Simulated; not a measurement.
Band offset of CaO/YN (001) on CaO by the potential line-up, from a (001) superlattice of 6 layers of CaO and 6 of YN (both in the rock salt type), in-plane lattice that of CaO; the cell holds Ca6O6Y6N6. Offsets are the edge of YN less that of CaO.

Methods: PBE (plane waves to 420 eV, PAW); HSE06 (plane waves to 420 eV, PAW). Geometries and values that name no level are of the first. Spin–orbit coupling is left out; PBE gaps are too small against experiment. Its k-point mesh 9×9×1, Fermi–Dirac width 0.01 eV. HSE06 ran on meshes of its own (5×5×1, 6×6×4); its edges and gaps are taken over the mesh and over extra points off it, mostly where PBE has its edges.

```csv
quantity (eV),CaO,YN
valence edge over the bulk's mean potential (HSE06),2.710,6.738
conduction edge over the same (HSE06),8.023,7.760
```

In the superlattice the mean electrostatic potential energy in YN lies -1.546 eV against that in CaO (PBE).

Task: Work out the offsets and the type of alignment.

Result: Valence: 6.738 − (2.710) + (-1.546) = +2.48 eV. Conduction: 7.760 − (8.023) + (-1.546) = -1.81 eV. The junction is type I (straddling).
